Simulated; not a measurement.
Start of a relaxation of (HgSe)5/(AgI)7 zinc blende (110) superlattice on AgI (AgI held in this type, which need not be the stable form):

```
CELL_PARAMETERS angstrom
      4.68640     0.00000     0.00000
      0.00000     6.62737     0.00000
      0.00000     0.00000    27.03856
ATOMIC_POSITIONS crystal
  Hg 0.00000 0.00000 0.00000
  Se 0.50000 0.25000 0.00000
  Hg 0.50000 0.50000 0.07867
  Se 0.00000 0.75000 0.07867
  Hg 0.00000 0.00000 0.15735
  Se 0.50000 0.25000 0.15735
  Hg 0.50000 0.50000 0.23602
  Se 0.00000 0.75000 0.23602
  Hg 0.00000 0.00000 0.31470
  Se 0.50000 0.25000 0.31470
  Ag 0.50000 0.50000 0.39736
  I  0.00000 0.75000 0.39736
  Ag 0.00000 0.00000 0.48403
  I  0.50000 0.25000 0.48403
  Ag 0.50000 0.50000 0.57069
  I  0.00000 0.75000 0.57069
  Ag 0.00000 0.00000 0.65735
  I  0.50000 0.25000 0.65735
  Ag 0.50000 0.50000 0.74401
  I  0.00000 0.75000 0.74401
  Ag 0.00000 0.00000 0.83067
  I  0.50000 0.25000 0.83067
  Ag 0.50000 0.50000 0.91733
  I  0.00000 0.75000 0.91733
```

Calculation: PBE (plane waves to 420 eV, PAW). Scalar-relativistic, without spin–orbit coupling. Its k-point mesh 7×5×1, Fermi–Dirac width 0.01 eV.

Held fixed: cell quantities a, b, angles; free forces relaxed under 0.02 eV/Å.

Problem. What does it relax into, and how much energy is released?

Solution. The energy falls by 0.529 eV, and the end has space group Pmm2, which the start had and the run cannot lower.

```
CELL_PARAMETERS angstrom
      4.68640     0.00000     0.00000
      0.00000     6.62737     0.00000
      0.00000     0.00000    26.98444
ATOMIC_POSITIONS crystal
  Hg 0.00000 0.03966 0.01050
  Se 0.50000 0.24725 0.99924
  Hg 0.50000 0.50882 0.07743
  Se 0.00000 0.74287 0.07936
  Hg 0.00000 0.01327 0.15735
  Se 0.50000 0.24665 0.15735
  Hg 0.50000 0.50882 0.23726
  Se 0.00000 0.74287 0.23534
  Hg 0.00000 0.03966 0.30420
  Se 0.50000 0.24725 0.31546
  Ag 0.50000 0.48594 0.39379
  I  0.00000 0.74388 0.39707
  Ag 0.00000 0.99428 0.48348
  I  0.50000 0.24573 0.48370
  Ag 0.50000 0.49518 0.57032
  I  0.00000 0.74553 0.57063
  Ag 0.00000 0.99588 0.65735
  I  0.50000 0.24590 0.65735
  Ag 0.50000 0.49518 0.74438
  I  0.00000 0.74553 0.74407
  Ag 0.00000 0.99428 0.83122
  I  0.50000 0.24573 0.83100
  Ag 0.50000 0.48594 0.92091
  I  0.00000 0.74388 0.91763
```
